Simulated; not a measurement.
# Sr with two functionals, Sr vacancy

Take a 12-atom supercell of Sr in the fcc (Cu type) structure (space group Fm-3m, No. 225; a = 6.0289 Å) at its relaxed geometry as the base.

(Cell as relaxed with PBE.)

Levels (PAW, earlier PAW set): PBE (420 eV, no SOC); r2SCAN (500 eV, no spin-orbit coupling).

Each level relaxes its own structure.

It is then changed as follows: a neutral Sr vacancy, atoms relaxed at fixed cell, starting from a slightly rattled geometry.

| quantity | PBE | r2SCAN |
|---|---|---|
| pressure | -0.2 GPa | ? |
| largest displacement of a host atom from its site in the perfect cell | 0.04 Å | ? |

Task: Given the PBE results, estimate those of r2SCAN.

Result: 
- pressure, r2SCAN: -0.2 GPa
- largest displacement of a host atom from its site in the perfect cell, r2SCAN: 0.04 Å

The two agree on the pressure and largest displacement of a host atom from its site in the perfect cell. Neither level is exact; r2SCAN is the comparison here, not a measurement.

The cell is small, so the values are those of an ordered compound at a high defect concentration; dilute-limit values will differ.
